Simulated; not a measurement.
The slab is beta-cristobalite SiO2(100) with geminal silanols, 2x2 cell, lowest Si atoms H-capped and held; cell 10.3 x 10.3 Å; in-plane lattice constant set by hand; about 5 Å thick over the host's atoms, 20 atoms held. These are PBE-D3(BJ) (plane waves to 420 eV, PAW) values and carry that method's errors. k mesh 1 x 1 x 1. The slab states were run without spin polarisation. No spin-orbit coupling. Slab thickness, cell and mesh are as stated and are not converged limits. All energies are electronic energies at 0 K, without vibrations. Each state was relaxed from one prepared geometry.

One H2O a cell is brought to the surface left by an earlier step (the surface fragment of SnCl4 exchanges a second ligand with a neighbouring O-H group), after HCl has left. Relaxed result near the molecule:

| atom | x (Å) | y (Å) | z (Å) |
|---|---|---|---|
| H(37) | 1.513 | 9.448 | 7.013 |
| O(40) | 1.837 | 5.051 | 6.184 |
| O(50) | 4.687 | 5.716 | 7.050 |
| Sn(a0) | 2.888 | 5.502 | 7.788 |
| Cl(a1) | 2.277 | 3.624 | 9.061 |
| Cl(a3) | 2.006 | 7.553 | 8.517 |
| O(c0) | 4.431 | 5.749 | 9.649 |
| H(c1) | 4.380 | 4.906 | 10.137 |
| H(c2) | 5.220 | 5.684 | 9.070 |

What is the adsorption energy against the free H2O and the slab before, and how much of it is dispersion?

-0.45 eV (negative: bound); the D3 term gives -0.11 eV of it. Bonds to the surface: Sn(a0)-O(c0) 2.43 Å.

The cristobalite slab is an idealised model of a hydroxylated silica surface, not a relaxed bulk phase.
